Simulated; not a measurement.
Consider PbSe in the rock salt structure (space group Fm-3m, No. 225; a = 6.218 Å). Axes: x, y, z lie along the cube axes.

Level of theory: PBE, no SOC.

Before the change:

* **Pressure**: -0.1 kbar
* **Electron mass**: 0.15 mₑ along k, 0.12 mₑ across (at L)

Now apply this change: biaxial strain −0.50 %, plane normal [001], relaxed out of plane (Cartesian); in-plane vectors clamped, the third vector and the atoms free.

Q: Estimate the effect on the pressure and electron mass.

A: The pressure (mean of the normal stresses, compression positive) goes up by 4.34 kbar, from -0.1 kbar to 4.3 kbar; the electron mass becomes 0.14 mₑ along k, 0.12 mₑ across (at L) (base: 0.15 mₑ along k, 0.12 mₑ across (at L)).

Spin-orbit coupling, missing from the scalar runs, can matter with Pb. The levels and masses belong to the bands next to the band gap. Masses are band curvatures over ±0.01 Å⁻¹ around the edge. Along k means along the line from Γ to the band edge. Whether these cells are dynamically stable was not tested.
